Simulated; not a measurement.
The slab is Si(100) surface of dimers buckled in the p(2x2) pattern, one row of 4 dimers, 5 layers, bottom layer H-capped and fixed; cell 7.7 x 15.3 Å; about 6 Å thick over the host's atoms, 24 atoms held; the lower dihydride is canted and the layers over it are shifted sideways by a few tenths of an Å, alike in all states. Computed with PBE-D3(BJ) (plane waves to 420 eV, PAW). Sampling: 2x1x1 k points. The slab states were run without spin polarisation. Slab thickness, cell and mesh are as stated and are not converged limits. No zero-point or entropy terms are included.

Step: the adsorbed fragment of NH3 loses a further H to the nearest free site, starting from the product of an earlier step (NH3 dissociates at its N-H bond, N on Si and H on Si (intradimer)). Start, atoms near the reaction:

```csv
atom,x (Å),y (Å),z (Å)
Si(1),1.994,4.462,7.175
Si(3),4.222,4.497,7.878
Si(6),4.693,2.672,6.429
Si(7),4.686,6.334,6.418
Si(30),4.196,8.314,7.600
N(a0),4.998,8.309,9.143
H(a1),1.185,8.306,9.012
H(a2),4.937,7.474,9.724
H(a3),4.958,9.151,9.714
```

An image on its path:

```csv
atom,x (Å),y (Å),z (Å)
Si(1),1.941,4.466,7.146
Si(3),4.188,4.522,7.733
Si(6),4.729,2.640,6.441
Si(7),4.644,6.333,6.255
Si(30),4.133,8.108,7.687
N(a0),4.742,7.336,9.139
H(a1),1.094,8.243,9.000
H(a2),4.663,6.276,9.084
H(a3),4.483,7.671,10.064
```

**Question.** Which atoms feel the largest forces, and does the image come before the top or after it?

**Answer.** 
```json
[
 {"atom": "H(a2)", "Fx": "0.15", "Fy": "1.15", "Fz (eV/Å)": "0.19"},
 {"atom": "Si(3)", "Fx": "-0.01", "Fy": "-0.20", "Fz (eV/Å)": "0.06"},
 {"atom": "N(a0)", "Fx": "-0.09", "Fy": "-0.13", "Fz (eV/Å)": "-0.03"}
]
```
The image lies before the top, +0.46 eV over the start.
